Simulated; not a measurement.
The parent structure is ZnAu in the CsCl type structure (space group Pm-3m, No. 221; relaxed with 0.1 eV smearing).

```
ZnAu
1.0
    3.12862     0.00000     0.00000
    0.00000     3.12862     0.00000
    0.00000     0.00000     3.12862
Zn Au
1 1
Direct
  0.50000   0.50000   0.50000
  0.00000   0.00000   0.00000
```

Cartesian axes are those of the cell as printed.

The values are results of PBEsol, PAW, 420 eV (no SOC), not measurements.

Strains are applied to the cell and any free atomic positions relax.

One change was made to it. Results:

The pressure (mean of the normal stresses, compression positive) stays 0.0 GPa; the shortest interatomic distance falls by 0.005 Å (2.709 Å → 2.704 Å); the energy is nearly the same.

Problem. Which change produced these results?
A) tensor shear ε_xy = +0.29 %
B) tensor shear ε_xy = +0.86 %
C) tensor shear ε_xy = +1.43 %
D) tensor shear ε_xy = +1.14 %

Solution. A, tensor shear ε_xy = +0.29 %. For comparison, the shortest interatomic distance in the other runs: tensor shear ε_xy = +0.86 % gives 2.694 Å; tensor shear ε_xy = +1.14 % gives 2.689 Å; tensor shear ε_xy = +1.43 % gives 2.684 Å.

Whether these cells are dynamically stable was not tested.
